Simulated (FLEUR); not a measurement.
A self-consistent single point of BAs (R3m, 2 atoms in the cell) with FLEUR.

Level of theory: PBE, all-electron FLAPW (FLEUR), scalar-relativistic valence in FLEUR.

The change in words: lattice scaled by 0.98. Reference geometry:
```yaml
crystal:
  lattice:
    - [0.00000, 2.38283, 2.38283]
    - [2.38283, 0.00000, 2.38283]
    - [2.38283, 2.38283, 0.00000]
  atoms:
    - { symbol: B, position: [0.00606, 0.00606, 0.00606] }
    - { symbol: As, position: [0.25000, 0.25000, 0.25000] }
```

Reference input (self-consistent single point, DFT, PBE, all-electron FLAPW (FLEUR), scalar-relativistic valence): Kmax = 4.7 1/bohr; GmaxXC = 14.1 1/bohr; xcFunctional = pbe; jspins = 1; l_soc = F; mode = hist; fermiSmearingEnergy = 0.00073499 Htr; mesh (inpgen div1-3) = 4 4 4; inpgen gamma flag = true; Gmax = 14.1 1/bohr; numbands = 0; maxIterBroyd = 99. This run's input differs from it in these lines:

```diff
@@ -3,5 +3,5 @@
 &input film=f /
--0.0000000000 4.5028961015 4.5028961015
-4.5028961015 -0.0000000000 4.5028961015
-4.5028961015 4.5028961015 -0.0000000000
+0.0000000000 4.4128374236 4.4128374236
+4.4128374236 0.0000000000 4.4128374236
+4.4128374236 4.4128374236 0.0000000000
 1.0
@@ -43,5 +43,5 @@
          <bravaisMatrix>
-            <row-1>    0.0000000000000000     4.5028961015000002     4.5028961015000002</row-1>
-            <row-2>    4.5028961015000002     0.0000000000000000     4.5028961015000002</row-2>
-            <row-3>    4.5028961015000002     4.5028961015000002     0.0000000000000000</row-3>
+            <row-1>    0.0000000000000000     4.4128374236000001     4.4128374236000001</row-1>
+            <row-2>    4.4128374236000001     0.0000000000000000     4.4128374236000001</row-2>
+            <row-3>    4.4128374236000001     4.4128374236000001     0.0000000000000000</row-3>
          </bravaisMatrix>
```

Log, with long lists cut:

```
 Iteration:     1   Distance:      15.11052830 me/bohr^3
 Iteration:     2   Distance:      13.74142542 me/bohr^3
 Iteration:     3   Distance:       6.15365060 me/bohr^3
 Iteration:     4   Distance:       2.51663525 me/bohr^3
 Iteration:     5   Distance:       1.85231129 me/bohr^3
   [... 6 lines left out ...]
 Iteration:    12   Distance:       0.00044338 me/bohr^3
 Iteration:    13   Distance:       0.00006626 me/bohr^3
 Iteration:    14   Distance:       0.00006744 me/bohr^3
 Iteration:    15   Distance:       0.00000948 me/bohr^3
 Reset of history
 Run finished successfully
 Stop message:
   Structural relaxation: new displacements generated

[file out, last iteration]
             iter=     16
[...]
          total density-effective poten   -3.6495959758E+03
          total charge density-energy d   -8.8015600212E+01
 Updated energy parameters for spin:           1
[...]
 fermi energy and band-weighting factors:

[...]
FERMIE:
          first approx. to ef    (T=0)  :   0.373841 htr   (energy of the highest occ. eigenvalue)
          number of occ. states  (T=0)  :        117
          first approx. to seigv (T=0)  :  -8.878917 htr
          sum of weights of occ. states :   9.000000
          sum of semicore charge        :   0.000000 e
FERHIS:  Fermi-Energy by histogram:
          bandgap                     :   0.053106 htr
   [... lines left out ...]
          charge neutrality (T=0)     :   0.000000    (zero if the highest occ. eigenvalue is "entirely" occupied)
 Direct bandgap for spin            1 :   0.11247224461597422       Htr
 ---->    free energy=                     -2285.9085474808 htr
   [... lines left out ...]
      extrapolation for T->0
 ---->    total electron energy=           -2285.9085474808 htr
 ***** TOTAL FORCES ON ATOMS *****
 TOTAL FORCE FOR ATOM TYPE=  1  X=  0.053   Y=  0.053   Z=  0.053
                       FX_TOT=-0.013214 FY_TOT=-0.013214 FZ_TOT=-0.013214
 TOTAL FORCE FOR ATOM TYPE=  2  X=  2.206   Y=  2.206   Z=  2.206
                       FX_TOT= 0.013178 FY_TOT= 0.013178 FZ_TOT= 0.013178
```

The run converged in 15 iterations. FLEUR gives forces in its relaxation mode, with a further iteration, so its stop message speaks of a relaxation. 

The starting cell has typed, rounded lattice constants, without a prior relaxation at this level. Its lattice was rescaled by up to half a per cent. One atom was moved a little off its site on purpose. For this run, on top of that: lattice scaled by 0.98. Values depend on the basis (sphere radii, cutoffs, local orbitals), which need not be converged.

These are the values that this program gave, and no reference: the default basis lacks the next d shell.
